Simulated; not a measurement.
Worked calculations on one periodic cell of amorphous carbon (C$_{48}$): C48, 48 atoms, volume 472.2 Å³, made by a melt-quench on the CHGNet potential and relaxed with DFT. Level of theory: PBE-D3(BJ), scalar-relativistic without spin-orbit coupling (plane waves to 420 eV, PAW). Sampling: a 2×2×2 Γ-centred mesh; Fermi-Dirac width 0.05 eV; no spin polarisation. The cell is small and was quenched far faster than a real film, so it is one sample of the glass.

**Question.** What are its mass density and number density?

**Answer.** Mass: 48 × 12.011 = 576.5 u. With 1 u/Å³ = 1.66054 g/cm³ the density is 576.5 × 1.66054 / 472.2 = 2.03 g/cm³; the number density is 48 / 472.2 = 0.1017 atoms/Å³.

Total energies at the same level (extrapolated to zero smearing): the glass cell -12018.551 eV at 0.1 GPa; graphite, relaxed, -1004.3409 eV for 4 atoms.

**Question.** How much energy would crystallisation to that phase release at 0 K?

**Answer.** Per atom: -12018.551/48 − (-1004.3409/4) = -250.3865 − (-251.0852) = +0.699 eV. A formula unit has 1 atom, so this is 0.699 eV, or 67 kJ/mol (1 eV = 96.485 kJ/mol). Slower cooling tends to lower it.

Bonds are counted up to C-C 1.74 Å. Counted neighbours: C: 46 with 3, 2 with 4.

**Question.** Set the mean coordination against the 8 − N rule, and count mechanical constraints (r/2 for stretching, 2r − 3 for bending at each atom with r ≥ 2) against the 3 degrees of freedom.

**Answer.** The rule gives (48 × 4)/48 = 4.00; the cell has 146/48 = 3.04. Summing the constraints over the counted atoms gives 221.0/48 = 4.60 per atom, so by this count the network is rigid and over-constrained. The count takes every angle as intact, which overstates rigidity where angles are soft (at bridging oxygen, at over-coordinated atoms).

The cell was scaled and its atoms relaxed again at each volume (one k-point at (1/4, 1/4, 1/4)): 429.7 Å³, 16.48 GPa; 472.2 Å³, 0.05 GPa; 486.3 Å³, -4.65 GPa.

**Question.** Estimate the bulk modulus over this range from B = −dP/d ln V.

**Answer.** Between the ends: −(-4.65 − 16.48) / ln(486.3/429.7) = 171 GPa, a mean over the range at 0 K with the atoms relaxed.
